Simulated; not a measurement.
For cubic perovskite RbZnF3, LDA (PAW) gives:

| Quantity | Result |
|---|---|
| equilibrium lattice constant a | 4.027 Å |
| bulk modulus | 94.9 GPa |
| cohesive energy | 4.34 eV/atom |
| band gap at the measured cell | 3.61 eV |

Problem. What does HSE06 (PAW) give for the same quantities?

Solution. 
- lattice constant a: 4.139 Å (goes up by 2.8 %)
- bulk modulus: 75.4 GPa (falls by 21 %)
- cohesive energy: 3.53 eV/atom (drops by 0.81 eV/atom)
- band gap at the measured cell: 6.31 eV (rises by 2.70 eV)

For comparison: lattice constant a 4.122 Å (measured, temperature not stated, not corrected to a static lattice; as tabulated in Moreira and Dias (2007), arXiv:cond-mat/0703451).

Changes are worked out from the printed values.

Unless a cell is named, each level is at its own relaxed cell (LDA 13.07, HSE06 14.18 Å³/atom).

Spin–orbit coupling is included only where a level's name says +SOC; with heavier elements it mostly lowers gaps and can invert bands. Density-functional gaps are differences of (generalised) Kohn–Sham levels.

The program's density-functional and Hartree–Fock values are scalar-relativistic unless marked +SOC, with PAW data made under PBE.
